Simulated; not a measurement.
**Response to strain in SiS2**

Consider SiS2 (space group Ibam, No. 72; made of chains).

```xyz
6
Lattice="-3.1829 5.5635 2.7964 3.1829 -5.5635 2.7964 3.1829 5.5635 -2.7964" Properties=species:S:1:pos:R:3 pbc="T T T"
S      2.0274     4.4107     2.7964
S      1.1555    -1.1528     2.7964
S      2.0274     6.7162     0.0000
S      1.1555     1.1528     0.0000
Si     0.0000     0.0000     4.1945
Si     0.0000     0.0000     1.3982
```

Cartesian axes are those of the cell as printed.

Strains are applied to the cell and any free atomic positions relax; under biaxial strain the out-of-plane vector relaxes too; under stress the whole cell relaxes.

Method: PBE (plane waves to 420 eV, PAW, without spin-orbit coupling).

Notes on the quantities. pressure: mean of the normal stresses, compression positive; energy relative to the base: free energy F.

```tsv
variant	band gap	pressure	energy relative to the base	smallest direct gap
base	3.10 eV	0.00 GPa	0 meV/atom	3.42 eV
biaxial strain −3.58 %, plane normal [001], relaxed out of plane	3.03 eV	0.08 GPa	+0.7 meV/atom	3.34 eV
biaxial strain −0.89 %, plane normal [001], relaxed out of plane	3.08 eV	0.01 GPa	0.0 meV/atom	3.41 eV
isotropic strain +5.36 %	3.19 eV	-1.55 GPa	+29 meV/atom	3.50 eV
uniaxial strain ε_xx = −4.71 %	3.04 eV	0.05 GPa	+0.4 meV/atom	3.40 eV
uniaxial strain ε_zz = −1.13 %	3.07 eV	0.36 GPa	+1.2 meV/atom	3.41 eV
uniaxial strain ε_zz = +1.46 %	3.12 eV	-0.47 GPa	+2.1 meV/atom	3.43 eV
uniaxial stress, 8 GPa compression along z	2.95 eV	–	+68 meV/atom	3.34 eV
```

A biaxial case was relaxed in a doubled cell and then solved in the primitive one. Beyond what the load breaks, stability against distortions was not tested. No dispersion term is included, though the crystal is made of layers, chains or molecules, so its spacings can come out too wide.

The program is a first-principles code.
